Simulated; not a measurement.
**What H interstitial (started 2.12 Å from the nearest host atom) does to HfS2**

The parent structure is a 9-atom supercell of HfS₂ in the CdI2 type structure (space group P-3m1, No. 164; a = 3.606 Å, c = 5.768 Å; layered, stacked along the Cartesian z axis) at its relaxed geometry.

It is then changed as follows: a neutral H interstitial (started 2.12 Å from the nearest host atom), atoms relaxed at fixed cell.

Method: PBE-D3(BJ), PAW, cutoff 420 eV, no spin-orbit coupling. Settings: 5×5×5 k-points, 0.01 eV Fermi–Dirac smearing.

The pressure goes from zero to 0.3 GPa and the final site of the added atom amounts to 1 S at 1.36 Å.

Final structure:

```
CELL_PARAMETERS angstrom
      5.40855    -3.12263     0.00000
      0.00000     6.24526     0.00000
     -1.80285    -3.12263     5.76763
ATOMIC_POSITIONS crystal
  Hf 0.04191 0.04205 0.99986
  Hf 0.69171 0.34101 0.99994
  Hf 0.34113 0.69173 0.00001
  S  0.11211 0.53243 0.26110
  S  0.77417 0.85662 0.24761
  S  0.44497 0.19856 0.26023
  S  0.60744 0.84861 0.74892
  S  0.28370 0.19967 0.74925
  S  0.93287 0.52482 0.74909
  H  0.85331 0.01451 0.48398
```

The cell is small, so the values are those of an ordered compound at a high defect concentration; dilute-limit values will differ. The mesh was chosen for an insulator and is coarse for the gapless case. The starting cell with the H atom had no symmetry (P1); the relaxed one has space group R3, with H bonded to a single S. Other sites for H were not compared here. Seeded moments were not kept for H interstitial (started 2.12 Å from the nearest host atom). The defect cell is spin-polarised and ends with 0.0 μB.
